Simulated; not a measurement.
Base system: MoS2 in the 3R-MoS2 type structure (space group R3m, No. 160; layered, stacked along the Cartesian z axis).

```xyz
3
Lattice="1.5578 0.8994 5.7855 -1.5578 0.8994 5.7855 0.0000 -1.7988 5.7855" Properties=species:S:1:pos:R:3 pbc="T T T"
Mo     0.0000     0.0000     0.0007
S      0.0000     0.0000    13.1296
S      0.0000     0.0000    10.0110
```

Cartesian axes are those of the cell as printed.

The values are results of PBEsol-D3(BJ), no spin-orbit coupling, not measurements.

Strains are applied to the cell and any free atomic positions relax; under biaxial strain the out-of-plane vector relaxes too.

One change was made to it. Results:

```csv
quantity,base,after
band gap,0.50 eV,0.49 eV
hole mass,"1.1 mₑ along k, 0.46 mₑ across (at T)","1.2 mₑ along k, 0.45 mₑ across (at T)"
smallest direct gap,1.87 eV,1.87 eV
```

What was done to the base?
A) uniaxial strain ε_zz = −0.20 %
B) uniaxial strain ε_xx = +1.05 %
C) biaxial strain −3.39 %, plane normal [001], relaxed out of plane
D) biaxial strain −3.27 %, plane normal [001], relaxed out of plane

A, uniaxial strain ε_zz = −0.20 %. For comparison, the hole mass in the other runs: uniaxial strain ε_xx = +1.05 % gives 0.42 mₑ along x, 0.47 mₑ along y, 1.2 mₑ along z (at T); biaxial strain −3.27 %, plane normal [001], relaxed out of plane gives 0.86 mₑ along k, 0.77 mₑ across (at T); biaxial strain −3.39 %, plane normal [001], relaxed out of plane gives 0.85 mₑ along k, 0.79 mₑ across (at T).

Masses are band curvatures over ±0.01 Å⁻¹ around the edge. Along k means along the line from Γ to the band edge. No phonon test of stability was made.
